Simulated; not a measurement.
The starting structures come from a database of crystals and need not be the phases stable at ambient conditions.

 Where the default PAW files enter, the runs use the earlier of the program's two default sets.

By LDA and PBEsol, the system below comes out a metal.

Data:

```yaml
crystal:
  lattice:
    - [4.78379, 0.00000, 0.00000]
    - [-2.39189, 4.14288, 0.00000]
    - [0.00000, 0.00000, 6.55281]
  atoms:
    - { symbol: Ta, position: [0.50000, 0.50000, 0.33333] }
    - { symbol: Ta, position: [0.00000, 0.50000, 0.00000] }
    - { symbol: Ta, position: [0.50000, 0.00000, 0.66667] }
    - { symbol: Si, position: [0.31678, 0.15839, 0.00000] }
    - { symbol: Si, position: [0.15839, 0.31678, 0.66667] }
    - { symbol: Si, position: [0.84161, 0.15839, 0.33333] }
    - { symbol: Si, position: [0.68322, 0.84161, 0.00000] }
    - { symbol: Si, position: [0.84161, 0.68322, 0.66667] }
    - { symbol: Si, position: [0.15839, 0.84161, 0.33333] }
```

Space group of this cell: P6_422. The cell is taken as given; by PBEsol its mean pressure is -1.5 GPa.

G/A is the ballistic conductance per area of the perfect crystal, without scattering. The current runs along the normal of the first two printed vectors, the (001) plane. Every run uses one mesh of 24 × 24 k-points across the current, so small differences in G/A between rows can come partly from the mesh and aren't a settled effect of strain. All runs by the program, plane waves and PAW, without spin-orbit coupling; the base is PBEsol.

```
run                                                      mean pressure (GPa)  G/A, both spins (10¹⁵ S/m²)
-------------------------------------------------------  -------------------  ---------------------------
base                                                                    -1.5                         0.35
all lengths scaled by 0.98                                              11.7                         0.36
all lengths scaled by 1.02                                             -11.5                          ___
lda in place of pbesol                                                  -5.0                         0.35
lengths across the current scaled by 0.98, ions clamped                  6.4                         0.36
lengths across the current scaled by 1.02, ions clamped                 -7.9                         0.36
lengths along the current scaled by 0.97, ions clamped                   5.8                         0.37
lengths along the current scaled by 1.03, ions clamped                  -7.4                          ___
```

**Question.** Complete the blanks.

**Answer.** 
- all lengths scaled by 1.02, G/A, both spins (10¹⁵ S/m²): 0.33
- lengths along the current scaled by 1.03, ions clamped, G/A, both spins (10¹⁵ S/m²): 0.34
